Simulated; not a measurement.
Starting structure for the (111) surface of Ti3AlC in its 1x1 cell (cut with top plane Al + 3 Ti, bottom plane C), outermost plane spacing 1.21 Å in the ideal cut.

```xyz
25
Lattice="5.9100 0.0000 0.0000 -2.9550 5.1182 0.0000 0.0000 0.0000 27.0000" Properties=species:S:1:pos:R:3 pbc="T T T"
C      2.9550     1.7061     8.0713
Al     0.0000     3.4121     9.2777
Ti     1.4775     0.8530     9.2777
Ti     4.4325     0.8530     9.2777
Ti     2.9550     3.4121     9.2777
C      0.0000     0.0000    10.4841
Al     2.9550     1.7061    11.6904
Ti     1.4775     4.2652    11.6904
Ti    -1.4775     4.2652    11.6904
Ti     0.0000     1.7061    11.6904
C      0.0000     3.4121    12.8968
Al     0.0000     0.0000    14.1032
Ti    -1.4775     2.5591    14.1032
Ti     1.4775     2.5591    14.1032
Ti     2.9550     0.0000    14.1032
C      2.9550     1.7061    15.3096
Al     0.0000     3.4121    16.5159
Ti     1.4775     0.8530    16.5159
Ti     4.4325     0.8530    16.5159
Ti     2.9550     3.4121    16.5159
C      0.0000     0.0000    17.7223
Al     2.9550     1.7061    18.9287
Ti     1.4775     4.2652    18.9287
Ti    -1.4775     4.2652    18.9287
Ti     0.0000     1.7061    18.9287
```

The numbers are results of PBE (plane waves to 420 eV, PAW), not measurements.

Set-up: 25 atoms, C5Al5Ti15, 10.9 Å thick at the start; mesh 8x8x1; 0.1 eV smearing; dipole correction on; all atoms relaxed; start symmetry kept, larger cells not searched; no spin, no spin-orbit, no U.

Q: Which atoms move most when this structure relaxes, how far, and what energy is gained?

A: the energy falls by 0.45 eV. Moves over a fifth of the largest (Å, atoms counted from 1):

```
atom     Δx     Δy     Δz
----  -----  -----  -----
C1     0.00   0.00   0.19
Al2    0.00   0.00   0.07
Al22   0.00   0.00   0.07
Ti3    0.01   0.00  -0.06
Ti4   -0.01   0.00  -0.06
Ti5    0.00  -0.01  -0.06
Ti23  -0.01   0.00  -0.05
Ti24   0.01   0.00  -0.05
Ti25   0.00   0.01  -0.05
C6     0.00   0.00  -0.05
```

Path of the relaxation:

| step | E − E_final (eV) | largest force component (eV/Å) |
|---|---|---|
| 1 | 0.447 | 2.629 |
| 2 | 0.077 | 1.139 |
| 3 | 0.005 | 0.167 |
| 4 | 0.000 | 0.051 |
| 5 | 0.000 | 0.003 |
